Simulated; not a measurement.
**Step by step: energy of one form of TiO2 over another**

We look at the energy of one form of TiO2 over another. The value is E(A) − E(B), in meV per atom.

A: TiO2 (Pbcn), 12 atoms in the cell; spin state with PBE: run without spin.
```
CELL_PARAMETERS angstrom
     -4.57939     0.00000     0.00000
      0.00000     0.00000    -4.92274
      0.00000    -5.57484     0.00000
ATOMIC_POSITIONS crystal
  Ti 0.50000 0.25000 0.32238
  Ti 0.50000 0.75000 0.67762
  Ti 0.00000 0.75000 0.17762
  Ti 0.00000 0.25000 0.82238
  O  0.27112 0.91908 0.38051
  O  0.72888 0.08092 0.61949
  O  0.22888 0.41908 0.11949
  O  0.77112 0.58092 0.88051
  O  0.77112 0.08092 0.11949
  O  0.22888 0.91908 0.88051
  O  0.72888 0.58092 0.38051
  O  0.27112 0.41908 0.61949
```

B: TiO2 (rutile, P4₂/mnm), 6 atoms in the cell; spin state with PBE: run without spin. Conventional cell: a = b = 4.6436 Å, c = 2.9637 Å, α = β = γ = 90.00°.

Method: PAW, neutral cells at 0 K with nuclei at rest, on structures from PBE. The program runs with its PAW set soft_1. Other levels take these structures. The lattices are those relaxed with PBE, so at other levels the solids can be strained, which adds to the spread. A dispersion term (D3(BJ), or D4 for r2SCAN) was computed beside these levels and is taken off wherever the name lacks it.

Total energies of the cells in eV, at zero smearing width. They compare only within one column; the weights balance every element.

```
cell              atoms  weight           PBE     r2SCAN+D4
----------------  -----  ------  ------------  ------------
A: TiO2 (Pbcn)       12      +1  -14554.70587  -14586.16012
B: TiO2 (rutile)      6      −2   -7277.31971   -7293.03186
```

PBE: (-14554.70587) − 2 × (-7277.31971) = -0.066 eV; dividing by 12 atoms gives -6 meV/atom.

r2SCAN+D4: (-14586.16012) − 2 × (-7293.03186) = -0.096 eV; dividing by 12 atoms gives -8 meV/atom.

What follows from the PBE value: Against the thermal energy at 300 K, k_BT = 25.9 meV, the difference of 5.5 meV per atom is 0.21 k_BT. To turn the order at 1000 K, where k_BT = 86.2 meV, the higher one would need 0.064 k_B per atom more entropy.
